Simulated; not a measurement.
Start of a relaxation of bcc Mo (1 1 0) on litharge SnO (0 0 1) (film strained to the substrate, started from cuts of the bulks and a machine-learned relaxation; slabs O20Sn30 and Mo50, which can lie off the formulas), prepared with a machine-learned potential:

```yaml
crystal:
  lattice:
    - [13.94635, 0.00000, -0.00289]
    - [-1.07280, 5.36398, 0.00608]
    - [-0.27387, 1.37077, 26.48684]
  atoms:
    - { symbol: O, position: [0.60094, 0.25587, 0.17763] }
    - { symbol: O, position: [0.80077, 0.84995, 0.17552] }
    - { symbol: O, position: [0.20083, 0.06364, 0.17981] }
    - { symbol: O, position: [0.40135, 0.66345, 0.17876] }
    - { symbol: O, position: [0.00095, 0.45522, 0.17750] }
    - { symbol: O, position: [0.60101, 0.75557, 0.17849] }
    - { symbol: O, position: [0.80139, 0.35021, 0.17571] }
    - { symbol: O, position: [0.20073, 0.56338, 0.17838] }
    - { symbol: O, position: [0.40094, 0.16357, 0.17983] }
    - { symbol: O, position: [0.00111, 0.95591, 0.17611] }
    - { symbol: Sn, position: [0.50128, 0.47246, 0.13434] }
    - { symbol: Sn, position: [0.69776, 0.06013, 0.13298] }
    - { symbol: Sn, position: [0.10199, 0.27344, 0.13342] }
    - { symbol: Sn, position: [0.30144, 0.87481, 0.13611] }
    - { symbol: Sn, position: [0.90298, 0.66206, 0.13217] }
    - { symbol: Sn, position: [0.72009, 0.50701, 0.03190] }
    - { symbol: Sn, position: [0.84791, 0.05720, 0.03090] }
    - { symbol: Sn, position: [0.32420, 0.50431, 0.03117] }
    - { symbol: Sn, position: [0.45777, 0.05077, 0.03341] }
    - { symbol: Sn, position: [0.17728, 0.95760, 0.03429] }
    - { symbol: O, position: [0.60125, 0.19719, 0.39867] }
    - { symbol: O, position: [0.80075, 0.80449, 0.39750] }
    - { symbol: O, position: [0.20114, 0.99729, 0.39607] }
    - { symbol: O, position: [0.40134, 0.59150, 0.39756] }
    - { symbol: O, position: [0.00107, 0.40569, 0.39616] }
    - { symbol: O, position: [0.60092, 0.69780, 0.39728] }
    - { symbol: O, position: [0.80090, 0.30643, 0.39620] }
    - { symbol: O, position: [0.20104, 0.49693, 0.39693] }
    - { symbol: O, position: [0.40096, 0.09136, 0.39756] }
    - { symbol: O, position: [0.00135, 0.90414, 0.39712] }
    - { symbol: Sn, position: [0.50104, 0.40400, 0.35404] }
    - { symbol: Sn, position: [0.70080, 0.01337, 0.35364] }
    - { symbol: Sn, position: [0.10092, 0.21261, 0.35247] }
    - { symbol: Sn, position: [0.30274, 0.80556, 0.35319] }
    - { symbol: Sn, position: [0.90043, 0.61708, 0.35286] }
    - { symbol: Sn, position: [0.70346, 0.54133, 0.22061] }
    - { symbol: Sn, position: [0.89987, 0.13921, 0.21987] }
    - { symbol: Sn, position: [0.30074, 0.35148, 0.22312] }
    - { symbol: Sn, position: [0.50157, 0.94849, 0.22271] }
    - { symbol: Sn, position: [0.09979, 0.74818, 0.22184] }
    - { symbol: Sn, position: [0.44659, 0.18388, 0.54489] }
    - { symbol: Sn, position: [0.77625, 0.08257, 0.54057] }
    - { symbol: Sn, position: [0.05955, 0.17861, 0.54176] }
    - { symbol: Sn, position: [0.31901, 0.63492, 0.54381] }
    - { symbol: Sn, position: [0.92422, 0.62900, 0.54365] }
    - { symbol: Sn, position: [0.70144, 0.49142, 0.44211] }
    - { symbol: Sn, position: [0.90267, 0.09577, 0.43983] }
    - { symbol: Sn, position: [0.29885, 0.27915, 0.44080] }
    - { symbol: Sn, position: [0.50212, 0.87962, 0.44161] }
    - { symbol: Sn, position: [0.10233, 0.69047, 0.44097] }
    - { symbol: Mo, position: [0.47882, 0.86601, 0.62575] }
    - { symbol: Mo, position: [0.37993, 0.37842, 0.62977] }
    - { symbol: Mo, position: [0.67507, 0.86718, 0.62737] }
    - { symbol: Mo, position: [0.58391, 0.37720, 0.62591] }
    - { symbol: Mo, position: [0.88238, 0.88753, 0.62504] }
    - { symbol: Mo, position: [0.77962, 0.38348, 0.62446] }
    - { symbol: Mo, position: [0.07893, 0.86764, 0.62531] }
    - { symbol: Mo, position: [0.98354, 0.37371, 0.62787] }
    - { symbol: Mo, position: [0.28330, 0.89046, 0.62639] }
    - { symbol: Mo, position: [0.18302, 0.38293, 0.62495] }
    - { symbol: Mo, position: [0.33062, 0.61197, 0.70706] }
    - { symbol: Mo, position: [0.23032, 0.10921, 0.70571] }
    - { symbol: Mo, position: [0.53215, 0.60443, 0.70567] }
    - { symbol: Mo, position: [0.43261, 0.10509, 0.70637] }
    - { symbol: Mo, position: [0.73203, 0.60705, 0.70497] }
    - { symbol: Mo, position: [0.63137, 0.10691, 0.70487] }
    - { symbol: Mo, position: [0.93098, 0.60885, 0.70541] }
    - { symbol: Mo, position: [0.83043, 0.10971, 0.70457] }
    - { symbol: Mo, position: [0.13250, 0.60841, 0.70527] }
    - { symbol: Mo, position: [0.03261, 0.10389, 0.70589] }
    - { symbol: Mo, position: [0.18118, 0.33681, 0.78815] }
    - { symbol: Mo, position: [0.08170, 0.83564, 0.78785] }
    - { symbol: Mo, position: [0.38147, 0.33669, 0.78821] }
    - { symbol: Mo, position: [0.28100, 0.83973, 0.78833] }
    - { symbol: Mo, position: [0.58234, 0.33654, 0.78756] }
    - { symbol: Mo, position: [0.48272, 0.83563, 0.78784] }
    - { symbol: Mo, position: [0.78132, 0.33404, 0.78732] }
    - { symbol: Mo, position: [0.68188, 0.83728, 0.78715] }
    - { symbol: Mo, position: [0.98206, 0.33677, 0.78715] }
    - { symbol: Mo, position: [0.88197, 0.83666, 0.78705] }
    - { symbol: Mo, position: [0.03080, 0.06468, 0.87018] }
    - { symbol: Mo, position: [0.93184, 0.56224, 0.86941] }
    - { symbol: Mo, position: [0.23003, 0.06912, 0.87063] }
    - { symbol: Mo, position: [0.13132, 0.56550, 0.87016] }
    - { symbol: Mo, position: [0.43299, 0.06257, 0.86947] }
    - { symbol: Mo, position: [0.33104, 0.56864, 0.86974] }
    - { symbol: Mo, position: [0.63065, 0.06527, 0.87004] }
    - { symbol: Mo, position: [0.53313, 0.56489, 0.87034] }
    - { symbol: Mo, position: [0.83282, 0.06166, 0.86910] }
    - { symbol: Mo, position: [0.73118, 0.56850, 0.86866] }
    - { symbol: Mo, position: [0.87911, 0.78098, 0.94983] }
    - { symbol: Mo, position: [0.78067, 0.29464, 0.94600] }
    - { symbol: Mo, position: [0.07501, 0.78588, 0.94781] }
    - { symbol: Mo, position: [0.98381, 0.29401, 0.94927] }
    - { symbol: Mo, position: [0.28252, 0.80599, 0.94980] }
    - { symbol: Mo, position: [0.17939, 0.30109, 0.95052] }
    - { symbol: Mo, position: [0.47967, 0.78422, 0.95006] }
    - { symbol: Mo, position: [0.38384, 0.29301, 0.94708] }
    - { symbol: Mo, position: [0.68373, 0.80500, 0.94938] }
    - { symbol: Mo, position: [0.58351, 0.29746, 0.95081] }
```

Method: PBE (plane waves to 420 eV, PAW). Scalar-relativistic, without spin–orbit coupling; the runs are not spin-polarised. Its k-point mesh 2×5×1, Fermi–Dirac width 0.05 eV.

Held fixed: cell quantities a, b, gamma; free forces relaxed under 0.04 eV/Å.

Problem. What does it relax into, and how much energy is released?

Solution. The energy falls by 1.115 eV, and the end has space group P1.

```yaml
crystal:
  lattice:
    - [13.94634, 0.00003, -0.01392]
    - [-1.07278, 5.36393, 0.02462]
    - [-0.29489, 1.45852, 26.09247]
  atoms:
    - { symbol: O, position: [0.60829, 0.25104, 0.19060] }
    - { symbol: O, position: [0.80896, 0.83980, 0.19032] }
    - { symbol: O, position: [0.20919, 0.08906, 0.18944] }
    - { symbol: O, position: [0.40853, 0.67004, 0.18866] }
    - { symbol: O, position: [0.00930, 0.46072, 0.19468] }
    - { symbol: O, position: [0.60873, 0.75108, 0.19154] }
    - { symbol: O, position: [0.80767, 0.33757, 0.19096] }
    - { symbol: O, position: [0.20983, 0.59114, 0.18951] }
    - { symbol: O, position: [0.40864, 0.16780, 0.19214] }
    - { symbol: O, position: [0.00895, 0.96319, 0.18740] }
    - { symbol: Sn, position: [0.50953, 0.47135, 0.14457] }
    - { symbol: Sn, position: [0.70849, 0.06047, 0.14656] }
    - { symbol: Sn, position: [0.10795, 0.29127, 0.14451] }
    - { symbol: Sn, position: [0.31034, 0.89206, 0.14628] }
    - { symbol: Sn, position: [0.90862, 0.66039, 0.14535] }
    - { symbol: Sn, position: [0.70385, 0.48114, 0.04028] }
    - { symbol: Sn, position: [0.83577, 0.02888, 0.03811] }
    - { symbol: Sn, position: [0.32876, 0.50665, 0.04394] }
    - { symbol: Sn, position: [0.46976, 0.05904, 0.04227] }
    - { symbol: Sn, position: [0.19639, 0.96912, 0.03821] }
    - { symbol: O, position: [0.60913, 0.19388, 0.38741] }
    - { symbol: O, position: [0.81021, 0.82625, 0.38630] }
    - { symbol: O, position: [0.20888, 0.00542, 0.38304] }
    - { symbol: O, position: [0.40800, 0.57885, 0.38330] }
    - { symbol: O, position: [0.00856, 0.41798, 0.38498] }
    - { symbol: O, position: [0.60960, 0.69541, 0.38063] }
    - { symbol: O, position: [0.80907, 0.32418, 0.38487] }
    - { symbol: O, position: [0.20875, 0.50427, 0.38544] }
    - { symbol: O, position: [0.40898, 0.07995, 0.38556] }
    - { symbol: O, position: [0.00880, 0.91928, 0.38634] }
    - { symbol: Sn, position: [0.50978, 0.39868, 0.34008] }
    - { symbol: Sn, position: [0.70891, 0.02343, 0.34072] }
    - { symbol: Sn, position: [0.10870, 0.22400, 0.34064] }
    - { symbol: Sn, position: [0.30868, 0.80790, 0.34009] }
    - { symbol: Sn, position: [0.90892, 0.63283, 0.34143] }
    - { symbol: Sn, position: [0.70899, 0.53481, 0.23507] }
    - { symbol: Sn, position: [0.90966, 0.13650, 0.23497] }
    - { symbol: Sn, position: [0.30831, 0.36477, 0.23410] }
    - { symbol: Sn, position: [0.50886, 0.94493, 0.23499] }
    - { symbol: Sn, position: [0.10851, 0.76402, 0.23436] }
    - { symbol: Sn, position: [0.43437, 0.17302, 0.53686] }
    - { symbol: Sn, position: [0.79333, 0.11354, 0.53645] }
    - { symbol: Sn, position: [0.06620, 0.20909, 0.53321] }
    - { symbol: Sn, position: [0.30214, 0.62837, 0.53500] }
    - { symbol: Sn, position: [0.92664, 0.65453, 0.53122] }
    - { symbol: Sn, position: [0.70805, 0.49832, 0.43049] }
    - { symbol: Sn, position: [0.91021, 0.10823, 0.42927] }
    - { symbol: Sn, position: [0.30905, 0.28186, 0.42844] }
    - { symbol: Sn, position: [0.50886, 0.87070, 0.42972] }
    - { symbol: Sn, position: [0.10992, 0.69631, 0.43131] }
    - { symbol: Mo, position: [0.47663, 0.87021, 0.62317] }
    - { symbol: Mo, position: [0.37501, 0.38549, 0.62287] }
    - { symbol: Mo, position: [0.67084, 0.87117, 0.62341] }
    - { symbol: Mo, position: [0.57700, 0.38148, 0.62284] }
    - { symbol: Mo, position: [0.87484, 0.87696, 0.62136] }
    - { symbol: Mo, position: [0.77242, 0.39229, 0.62240] }
    - { symbol: Mo, position: [0.07718, 0.86950, 0.62152] }
    - { symbol: Mo, position: [0.97594, 0.37441, 0.62087] }
    - { symbol: Mo, position: [0.27262, 0.89723, 0.62222] }
    - { symbol: Mo, position: [0.17527, 0.38680, 0.62254] }
    - { symbol: Mo, position: [0.32461, 0.60931, 0.70455] }
    - { symbol: Mo, position: [0.22541, 0.10764, 0.70321] }
    - { symbol: Mo, position: [0.52463, 0.60329, 0.70388] }
    - { symbol: Mo, position: [0.42547, 0.10395, 0.70427] }
    - { symbol: Mo, position: [0.72518, 0.60899, 0.70344] }
    - { symbol: Mo, position: [0.62465, 0.10770, 0.70279] }
    - { symbol: Mo, position: [0.92509, 0.60419, 0.70360] }
    - { symbol: Mo, position: [0.82471, 0.10975, 0.70321] }
    - { symbol: Mo, position: [0.12473, 0.60525, 0.70298] }
    - { symbol: Mo, position: [0.02484, 0.10230, 0.70310] }
    - { symbol: Mo, position: [0.17463, 0.32964, 0.78773] }
    - { symbol: Mo, position: [0.07519, 0.83213, 0.78696] }
    - { symbol: Mo, position: [0.37514, 0.33142, 0.78817] }
    - { symbol: Mo, position: [0.27506, 0.83088, 0.78760] }
    - { symbol: Mo, position: [0.57501, 0.33128, 0.78771] }
    - { symbol: Mo, position: [0.47543, 0.83311, 0.78798] }
    - { symbol: Mo, position: [0.77452, 0.33007, 0.78715] }
    - { symbol: Mo, position: [0.67463, 0.83132, 0.78784] }
    - { symbol: Mo, position: [0.97533, 0.33227, 0.78681] }
    - { symbol: Mo, position: [0.87546, 0.83245, 0.78718] }
    - { symbol: Mo, position: [0.02498, 0.05700, 0.87202] }
    - { symbol: Mo, position: [0.92478, 0.55438, 0.87094] }
    - { symbol: Mo, position: [0.22508, 0.06036, 0.87163] }
    - { symbol: Mo, position: [0.12510, 0.55861, 0.87129] }
    - { symbol: Mo, position: [0.42491, 0.05158, 0.87229] }
    - { symbol: Mo, position: [0.32575, 0.55455, 0.87144] }
    - { symbol: Mo, position: [0.62527, 0.05729, 0.87200] }
    - { symbol: Mo, position: [0.52483, 0.55453, 0.87231] }
    - { symbol: Mo, position: [0.82597, 0.05559, 0.87078] }
    - { symbol: Mo, position: [0.72485, 0.56148, 0.87066] }
    - { symbol: Mo, position: [0.87755, 0.77366, 0.95202] }
    - { symbol: Mo, position: [0.77531, 0.28952, 0.95190] }
    - { symbol: Mo, position: [0.07161, 0.77427, 0.95128] }
    - { symbol: Mo, position: [0.97728, 0.28437, 0.95222] }
    - { symbol: Mo, position: [0.27462, 0.77678, 0.95345] }
    - { symbol: Mo, position: [0.17300, 0.29368, 0.95204] }
    - { symbol: Mo, position: [0.47734, 0.76944, 0.95384] }
    - { symbol: Mo, position: [0.37651, 0.27471, 0.95459] }
    - { symbol: Mo, position: [0.67308, 0.79955, 0.95291] }
    - { symbol: Mo, position: [0.57578, 0.29043, 0.95271] }
```
